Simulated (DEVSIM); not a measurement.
System: TiN/ZrO2/n-Ge capacitor, at 400 K.

| layer (left to right) | material | thickness (nm) | Nd (cm⁻³) |
|---|---|---|---|
| 1 | ZrO2 | 10.0 | - |
| 2 | Ge | 16000 | 1.4e15 |

Metal gate on the left, work function 4.7 eV. Fixed charge at the semiconductor interface 0 cm⁻² (in units of +e); no interface traps.

This is a model device: material constants are rounded textbook-type values typed into the input, and sizes, dopings and lifetimes were drawn at random. Values at 300 K; Nc and Nv go as T^1.5, mobilities as T to minus their exponent, the gap by Varshni's rule with the affinity fixed.

```
parameter         ZrO2        Ge
----------------  ----  --------
gap (eV)           5.7     0.664
affinity (eV)      2.6         4
permittivity        25        16
Nc (cm⁻³)            -   1.04e19
Nv (cm⁻³)            -      6e18
Varshni α (eV/K)     -  0.000477
Varshni β (K)        -       235
```

Simulated with DEVSIM: 1D Poisson equation in equilibrium, Boltzmann statistics, complete ionisation; no quantum confinement or tunnelling. Metal contacts follow the ideal Schottky-Mott rule: no Fermi-level pinning, no interface dipoles.

Base results: threshold voltage (band bending 2φF) (V) 0.36; flat-band voltage (V) 0.39; minimum of the low-frequency capacitance (μF/cm²) 0.135; capacitance of the dielectric stack (μF/cm²) 2.21.

**Question.** What follows from this one change: substrate doping 1.4e+15 → 7e+13 cm^-3?

**Answer.** threshold voltage (band bending 2φF) 0.36 → 0.38 V; flat-band voltage 0.39 → 0.38 V; minimum of the low-frequency capacitance little changed (0.135 μF/cm²); capacitance of the dielectric stack little changed (2.21 μF/cm²).

**Question.** What follows from this one change: gate work function 4.7 → 4.85 eV?

**Answer.** threshold voltage (band bending 2φF) 0.36 → 0.51 V; flat-band voltage 0.39 → 0.54 V; minimum of the low-frequency capacitance little changed (0.135 μF/cm²); capacitance of the dielectric stack little changed (2.21 μF/cm²).

**Question.** What follows from this one change: fixed charge 0 → 2.79e+12 cm^-2?

**Answer.** threshold voltage (band bending 2φF) 0.36 → 0.16 V; flat-band voltage 0.39 → 0.19 V; minimum of the low-frequency capacitance little changed (0.134 μF/cm²); capacitance of the dielectric stack little changed (2.21 μF/cm²).

**Question.** What follows from this one change: ZrO2 thickness 0.01 → 0.012 μm?

**Answer.** threshold voltage (band bending 2φF) little changed (0.36 V); flat-band voltage little changed (0.39 V); minimum of the low-frequency capacitance little changed (0.133 μF/cm²); capacitance of the dielectric stack 2.21 → 1.84 μF/cm².
